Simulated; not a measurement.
Start of a relaxation of (GaSb)9/(InP)5 zinc blende (001) superlattice on InP:

```
CELL_PARAMETERS angstrom
      4.21475     0.00000     0.00000
      0.00000     4.21475     0.00000
      0.00000     0.00000    43.67783
ATOMIC_POSITIONS crystal
  Ga 0.00000 0.00000 0.00000
  Sb 0.50000 0.00000 0.03662
  Ga 0.50000 0.50000 0.07323
  Sb 0.00000 0.50000 0.10985
  Ga 0.00000 0.00000 0.14647
  Sb 0.50000 0.00000 0.18309
  Ga 0.50000 0.50000 0.21970
  Sb 0.00000 0.50000 0.25632
  Ga 0.00000 0.00000 0.29294
  Sb 0.50000 0.00000 0.32955
  Ga 0.50000 0.50000 0.36617
  Sb 0.00000 0.50000 0.40279
  Ga 0.00000 0.00000 0.43941
  Sb 0.50000 0.00000 0.47602
  Ga 0.50000 0.50000 0.51264
  Sb 0.00000 0.50000 0.54926
  Ga 0.00000 0.00000 0.58587
  Sb 0.50000 0.00000 0.62249
  In 0.50000 0.50000 0.65785
  P  0.00000 0.50000 0.69193
  In 0.00000 0.00000 0.72602
  P  0.50000 0.00000 0.76011
  In 0.50000 0.50000 0.79420
  P  0.00000 0.50000 0.82829
  In 0.00000 0.00000 0.86238
  P  0.50000 0.00000 0.89647
  In 0.50000 0.50000 0.93056
  P  0.00000 0.50000 0.96465
```

Computed with PBE (plane waves to 420 eV, PAW). No spin–orbit coupling. Its k-point mesh 7×7×1, Fermi–Dirac width 0.01 eV.

Held fixed: cell quantities a, b, angles; free forces relaxed under 0.02 eV/Å.

Question: What does it relax into, and how much energy is released?

Answer: The energy falls by 0.456 eV, and the end has space group Pmm2, which the start had and the run cannot lower.

```
CELL_PARAMETERS angstrom
      4.21475     0.00000     0.00000
      0.00000     4.21475     0.00000
      0.00000     0.00000    43.81846
ATOMIC_POSITIONS crystal
  Ga 0.00000 0.00000 0.99781
  Sb 0.50000 0.00000 0.03449
  Ga 0.50000 0.50000 0.07095
  Sb 0.00000 0.50000 0.10761
  Ga 0.00000 0.00000 0.14420
  Sb 0.50000 0.00000 0.18084
  Ga 0.50000 0.50000 0.21747
  Sb 0.00000 0.50000 0.25410
  Ga 0.00000 0.00000 0.29073
  Sb 0.50000 0.00000 0.32735
  Ga 0.50000 0.50000 0.36398
  Sb 0.00000 0.50000 0.40058
  Ga 0.00000 0.00000 0.43722
  Sb 0.50000 0.00000 0.47380
  Ga 0.50000 0.50000 0.51048
  Sb 0.00000 0.50000 0.54705
  Ga 0.00000 0.00000 0.58380
  Sb 0.50000 0.00000 0.61999
  In 0.50000 0.50000 0.66206
  P  0.00000 0.50000 0.69603
  In 0.00000 0.00000 0.73025
  P  0.50000 0.00000 0.76418
  In 0.50000 0.50000 0.79827
  P  0.00000 0.50000 0.83222
  In 0.00000 0.00000 0.86627
  P  0.50000 0.00000 0.90025
  In 0.50000 0.50000 0.93427
  P  0.00000 0.50000 0.96863
```
